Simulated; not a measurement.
## A computed series for Ti3Al: response to strain

The parent structure is Ti$_{3}$Al (space group P6_3/mmc, No. 194; a = 5.755 Å, c = 4.655 Å). Axes: x lies along a and z along c of the hexagonal cell.

Strains are applied to the cell and any free atomic positions relax; under biaxial strain the out-of-plane vector relaxes too.

Computed with DFT with PBE, PAW potentials and a 420 eV plane-wave cutoff, spin-orbit coupling left out, earlier PAW set.

Candidates:
(a) biaxial strain −4.25 %, plane normal [001], relaxed out of plane
(b) isotropic strain −3.43 %
(c) biaxial strain +1.34 %, plane normal [001], relaxed out of plane
(d) biaxial strain −2.05 %, plane normal [001], relaxed out of plane
(e) uniaxial strain ε_yy = −1.31 %

Notes on the quantities. energy relative to the base: free energy F.

Q: Order them by energy relative to the base, highest first.

A: (b) isotropic strain −3.43 % (+70 meV/atom), (a) biaxial strain −4.25 %, plane normal [001], relaxed out of plane (+51 meV/atom), (d) biaxial strain −2.05 %, plane normal [001], relaxed out of plane (+11 meV/atom), (c) biaxial strain +1.34 %, plane normal [001], relaxed out of plane (+4.2 meV/atom), (e) uniaxial strain ε_yy = −1.31 % (+1.7 meV/atom)

Stability against distortions was not tested. All final runs are without spin polarisation.
